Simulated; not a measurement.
The reference is SrTiO₃ in the cubic perovskite structure (space group Pm-3m, No. 221; a = 3.936 Å). Axes: x, y, z lie along the cube axes.

Level of theory: plane-wave PAW DFT at the PBE level (unnamed code 420 eV), spin-orbit coupling left out, earlier PAW set.

A first run, uniaxial strain ε_zz = +1.08 %, gives secant values C11 ≈ 300 GPa and C12 ≈ 96 GPa from its stress. A second run applies uniaxial stress, 8 GPa compression along x.

**Question.** What does linear elasticity predict for Young's modulus in the second run, and what does the run give?

**Answer.** Linear elasticity: (C11 − C12)(C11 + 2 C12)/(C11 + C12) = 250 GPa. The run gives 310 GPa; any difference comes from nonlinear terms at these strains and numerical noise.

Stability under load was not tested beyond the relaxation. The final runs are not spin-polarised. Many cubic perovskites are stable only at high temperature; tilts and polar distortions were not tested.
